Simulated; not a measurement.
A stack in vacuum: 3 layers of GaSe, started at antiparallel, no shift (facing atoms over hollows or bridges).

Values marked by level come from PBE+D3(BJ) (plane waves to 420 eV, PAW); PBE+D3(BJ) with spin-orbit coupling (plane waves to 420 eV, PAW). Geometries and values that name no level are of the first. Values not marked SOC have no spin–orbit coupling; PBE gaps are too small against experiment. Its k-point mesh 9×9×1, Fermi–Dirac width 0.01 eV. A dipole correction is on.

Predict its spacing and gap.


| Item | Result |
|---|---|
| gap between facing atomic planes | 3.18, 3.18 Å |
| step of the vacuum level across the stack (top less bottom) | 0.00 eV |
| PBE gap over the mesh and listed points off it | 1.31 eV, nearly direct (conduction bottom at Γ; valence band almost level between Γ and the next mesh point, so this mesh doesn't resolve where exactly its top lies) |
| valence and conduction edges under the vacuum level of the lower face | 5.33 and 4.01 eV |
| PBE+SOC gap at the same geometry | 1.29 eV |
